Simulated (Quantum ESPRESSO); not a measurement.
Quantum ESPRESSO run on Mg₃Co (Fm-3m, 4 atoms in the cell): self-consistent single point.

Computed with rVV10, PseudoDojo standard norm-conserving (PBE) pseudopotentials (plane waves; Quantum ESPRESSO).

```
Mg3Co
1.0
    0.00000     3.25418     3.25418
    3.25418     0.00000     3.25418
    3.25418     3.25418     0.00000
Mg Co
3 1
Cartesian
  1.62709   1.62709   1.62709
  4.88127   4.88127   4.88127
  3.25418   3.25418   3.25418
  0.00000   0.00000   0.00000
```
Moments meant for the start (each program seeds them in its own way; μB, in the order of the atoms Mg Mg Mg Co): 0.0 0.0 0.0 3.0.

Reference input (self-consistent single point, DFT, PBEsol, plane waves, PseudoDojo standard norm-conserving (PBESOL) pseudopotentials): ecutwfc = 100 Ry; occupations = smearing; smearing = fermi-dirac; degauss = 0.0036749 Ry; nspin = 2; potentials = {Mg: Mg.upf, Co: Co.upf}; K_POINTS = automatic 5 5 5 0 0 0; conv_thr = 1e-09 Ry; mixing_beta = 0.3. This run's input differs from it in these lines:

```diff
@@ -19,2 +19,3 @@
  starting_magnetization(2) = 0.176
+ input_dft = 'rvv10'
 /
```

Its files differ too (potentials: PseudoDojo standard norm-conserving (PBE)).

Output (repeated stretches shortened):

```
     Self-consistent Calculation

     iteration #  1     ecut=   100.00 Ry     beta= 0.30

---- Real-time Memory Report at c_bands before calling an iterative solver
           221 MiB given to the printing process from OS
           134 MiB allocation reported by mallinfo(arena+hblkhd)
------------------

     ----------------------------------------------------------------

     Non-local correlation energy =              0.335059951673446

     ----------------------------------------------------------------

     total energy              =    -662.40360626 Ry
     estimated scf accuracy    <       1.76989416 Ry

   [... lines left out ...]
           393 MiB given to the printing process from OS
           217 MiB allocation reported by mallinfo(arena+hblkhd)
------------------

     ----------------------------------------------------------------

     Non-local correlation energy =              0.331657266646657

     ----------------------------------------------------------------

     Magnetic moment per site  (integrated on atomic sphere of radius R)
     atom   1 (R=0.253)  charge=  8.8386  magn= -0.0249
     atom   2 (R=0.253)  charge=  8.8386  magn= -0.0249
     atom   3 (R=0.253)  charge=  8.8247  magn= -0.0273
     atom   4 (R=0.253)  charge= 16.0830  magn=  0.8445
     End of self-consistent calculation

     the Fermi energy is     8.4684 ev

!    total energy              =    -663.01491241 Ry
     estimated scf accuracy    <          8.3E-10 Ry
     smearing contrib. (-TS)   =      -0.00156944 Ry
     internal energy E=F+TS    =    -663.01334297 Ry

     total magnetization       =     0.67 Bohr mag/cell
     absolute magnetization    =     1.03 Bohr mag/cell

     convergence has been achieved in  17 iterations

     ----------------------------------------------------------------

     Non-local correlation energy =              0.331657266646657

     ----------------------------------------------------------------

     Forces acting on atoms (cartesian axes, Ry/au):

     atom    1 type  1   force =     0.00000000    0.00000000    0.00000000
   [... zero for the other atoms too ...]

   [... lines left out ...]
     Total force =     0.000000     Total SCF correction =     0.000000
   [... lines left out ...]

     ----------------------------------------------------------------

          total   stress  (Ry/bohr**3)                   (kbar)     P=        0.58
   0.00000396   0.00000000   0.00000000            0.58        0.00        0.00
   0.00000000   0.00000396   0.00000000            0.00        0.58        0.00
   0.00000000   0.00000000   0.00000396            0.00        0.00        0.58

   JOB DONE.
```

The run converged in 17 iterations. Against the reference run the pressure goes from -1.61 to 0.06 GPa and the size of the net moment goes from 0.12 to 0.17 μB/atom.

The starting cell comes from a database of computed structures (which also holds hypothetical and non-ambient phases and stackings), without a prior relaxation at this level. With one magnetic atom in the cell only a parallel order is possible.

Cost on one core of a shared machine: roughly 3 min.
